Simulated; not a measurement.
The relaxed structure of a cell with a dislocation dipole in SiC (wurtzite, 2H) follows.

```xyz
192
Lattice="30.445 0.000 0.000 15.223 21.421 -1.546 0.000 0.000 3.092" Properties=species:S:1:pos:R:3 pbc="T T T"
Si    -0.006     0.014     0.037
C     31.075     1.794     0.091
Si     2.536     1.809     0.201
C      3.167     0.037     0.193
Si    30.445     2.683     1.631
C     31.080     4.462     1.643
Si    32.985     4.473     1.754
C      3.171     2.697     1.768
Si     5.070     0.016     0.387
C      5.708     1.791     0.392
Si     7.613     1.786     0.511
C      8.242     0.005     0.574
Si     5.075     2.682     1.915
C      5.711     4.457     1.937
Si     7.616     4.455     2.044
C      8.245     2.675     2.066
Si     5.080     5.348     0.373
C      5.715     7.122     0.416
Si     7.620     7.123     0.531
C      8.250     5.343     0.515
Si    35.529     8.014     1.947
C     36.165     9.782     2.031
Si     7.624     9.789     2.166
C      8.257     8.012     2.105
Si    10.147     0.005     0.624
C     10.780     1.787     0.583
Si    12.685     1.791     0.590
C     13.312     0.010     0.641
Si    10.150     2.677     2.119
C     10.784     4.458     2.124
Si    12.689     4.461     2.122
C     13.317     2.680     2.127
Si    10.155     5.347     0.576
C     10.789     7.127     0.627
Si    12.694     7.131     0.617
C     13.322     5.350     0.576
Si    10.160     8.017     2.180
C     10.794     9.798     2.284
Si    12.697     9.804     2.264
C     13.325     8.022     2.171
Si    10.165    10.692     0.754
C     10.791    12.477     0.920
Si    12.697    12.484     0.891
C     13.327    10.701     0.736
Si    10.156    13.378     2.494
C     10.782    15.163    -0.362
Si    12.692    15.172    -0.399
C     13.328    13.389     2.465
Si    15.217     0.014     0.569
C     15.852     1.794     0.515
Si    17.758     1.809     0.405
C     18.390     0.037     0.413
Si    15.222     2.683     2.067
C     15.858     4.462     2.055
Si    17.763     4.473     1.944
C     18.393     2.697     1.930
Si    15.227     5.350     0.523
C     15.862     7.128     0.551
Si    17.767     7.142     0.419
C     18.397     5.363     0.381
Si    15.231     8.019     2.122
C     15.866     9.796     2.199
Si    17.769     9.815     2.026
C     18.402     8.036     1.950
Si    15.233    10.692     0.694
C     15.873    12.467     0.855
Si    17.774    12.493     0.632
C     18.408    10.716     0.468
Si    15.236    13.383     2.470
C     15.864    15.161    -0.296
Si    17.770    15.173    -0.279
C     18.411    13.438     2.174
Si    15.235    16.077    -1.818
C     15.846    17.866    -1.626
Si    17.752    17.905    -1.490
C     18.423    16.167    -1.656
Si    15.215    18.761    -0.071
C     15.846    20.544     0.037
Si    17.752    20.570     0.160
C     18.390    18.807     0.116
Si    20.292     0.016     0.219
C     20.931     1.791     0.214
Si    22.835     1.786     0.095
C     23.464     0.005     0.032
Si    20.298     2.682     1.783
C     20.934     4.457     1.761
Si    22.839     4.455     1.654
C     23.468     2.675     1.632
Si    20.302     5.348     0.233
C     20.938     7.122     0.190
Si    22.843     7.123     0.075
C     23.473     5.343     0.091
Si    20.306     8.014     1.751
C     20.942     9.782     1.667
Si    22.847     9.789     1.532
C     23.479     8.012     1.593
Si    20.307    10.681     0.137
C     20.940    12.439    -0.049
Si    22.843    12.458    -0.188
C     23.486    10.684    -0.058
Si    20.301    13.388     1.502
C     20.933    15.115     0.743
Si    22.828    15.146     0.937
C     23.474    13.377     1.291
Si    20.266    16.109    -0.984
C     20.931    17.867    -1.037
Si    22.834    17.851    -0.843
C     23.454    16.068    -0.634
Si    20.282    18.773     0.439
C     20.929    20.542     0.423
Si    22.834    20.534     0.573
C     23.462    18.752     0.695
Si    25.369     0.005    -0.018
C     26.002     1.787     0.023
Si    27.907     1.791     0.016
C     28.535     0.010    -0.035
Si    25.373     2.677     1.579
C     26.007     4.458     1.574
Si    27.912     4.461     1.576
C     28.540     2.680     1.571
Si    25.378     5.347     0.030
C     26.012     7.127    -0.021
Si    27.916     7.131    -0.011
C     28.544     5.350     0.030
Si    25.383     8.017     1.518
C     26.016     9.798     1.414
Si    27.919     9.804     1.434
C     28.548     8.022     1.527
Si    25.387    10.692    -0.148
C     26.013    12.477    -0.314
Si    27.919    12.484    -0.285
C     28.550    10.701    -0.130
Si    25.378    13.378     1.204
C     26.004    15.163     0.968
Si    27.914    15.172     1.005
C     28.550    13.389     1.232
Si    25.365    16.066    -0.618
C     26.000    17.850    -0.777
Si    27.907    17.858    -0.751
C     28.549    16.077    -0.581
Si    25.369    18.749     0.738
C     25.999    20.533     0.644
Si    27.904    20.539     0.660
C     28.534    18.758     0.765
Si    30.450     5.350     0.083
C     31.085     7.128     0.055
Si    32.989     7.142     0.187
C     33.620     5.363     0.225
Si    30.453     8.019     1.576
C     31.089     9.796     1.498
Si    32.991     9.815     1.672
C     33.624     8.036     1.748
Si    30.456    10.692    -0.088
C     31.096    12.467    -0.249
Si    32.996    12.493    -0.026
C     33.630    10.716     0.138
Si    30.458    13.383     1.228
C     31.086    15.161     0.902
Si    32.992    15.173     0.885
C     33.633    13.438     1.524
Si    30.457    16.077    -0.668
C     31.069    17.866    -0.860
Si    32.974    17.905    -0.996
C     33.646    16.167    -0.830
Si    30.437    18.761     0.677
C     31.069    20.544     0.569
Si    32.975    20.570     0.446
C     33.612    18.807     0.490
Si    35.530    10.681     0.469
C     36.163    12.439     0.655
Si    38.065    12.458     0.794
C      8.264    10.684     0.664
Si    35.524    13.388     2.196
C     36.156    15.115    -0.137
Si    38.051    15.146    -0.331
C     38.697    13.377     2.407
Si    35.488    16.109    -1.502
C     36.154    17.867    -1.449
Si    38.057    17.851    -1.643
C     38.676    16.068    -1.852
Si    35.505    18.773     0.167
C     36.152    20.542     0.183
Si    38.056    20.534     0.033
C     38.685    18.752    -0.089
Si    40.588    16.066    -1.868
C     41.223    17.850    -1.709
Si    12.685    17.858    -1.735
C     13.326    16.077    -1.905
Si    40.591    18.749    -0.132
C     41.222    20.533    -0.038
Si    43.127    20.539    -0.054
C     13.311    18.758    -0.159
```

k-points: Γ-centred 1×1×7 mesh; occupations: Fermi-Dirac, 0.050 eV; spin polarisation not allowed. No spin-orbit coupling.

What energy per length of line does the program with PBE give over the perfect cell, and how are the core atoms bonded?


- energy over the perfect cell per length of line (core and elastic energy of this array) = 2.089 eV/Å
- number of neighbours within 2.254 Å = 4 for 192 atoms
- mean C-Si distance (least to greatest) = 1.901 Å (1.816 to 2.102)
- Kohn-Sham gap of the cell on its k-mesh = 1.90 eV
- weight of the highest filled level on the atoms near the cores = 0.33
- weight of the lowest empty level on the atoms near the cores = 0.60
